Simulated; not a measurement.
monolayer 1H MoS2 under biaxial strain, atoms relaxed at each strain; no spin-orbit coupling. Depth of the conduction edge below the vacuum level, read on the runs' k-meshes; the valley that forms the edge may change with strain.

Level of theory: PBE (plane waves to 420 eV, PAW).

```
run   strain (%)  conduction edge below vacuum (eV)
----  ----------  ---------------------------------
-4 %          -4                               4.06
-2 %          -2                                  ?
+0 %           0                               4.29
+2 %           2                               4.60
+4 %           4                               4.89
+6 %           6                               5.15
```

Fit a straight line y = a·x + b by least squares to the 5 complete rows (x: strain (%); y: conduction edge below vacuum (eV)).

the means are x̄ = 1.60 and ȳ = 4.5980; Σ(x − x̄)² = 59.200 and Σ(x − x̄)(y − ȳ) = 6.6360, so a = 0.112 and b = ȳ − a·x̄ = 4.419. The largest residual is 0.129. The line has the edge moving by -0.112 eV on the absolute scale for each 1 % of biaxial strain. This is only an average over the range: the residuals show a bend, so it is not the slope of a single valley.

What does the line predict for the withheld row, -2 %, and what did the calculation give?

the line gives 4.19; the calculation gave 4.01, a miss of -0.18, larger than any residual of the fitted rows. The depth is smallest at -2 % and grows again at -4 %, so a straight line doesn't describe the whole range.
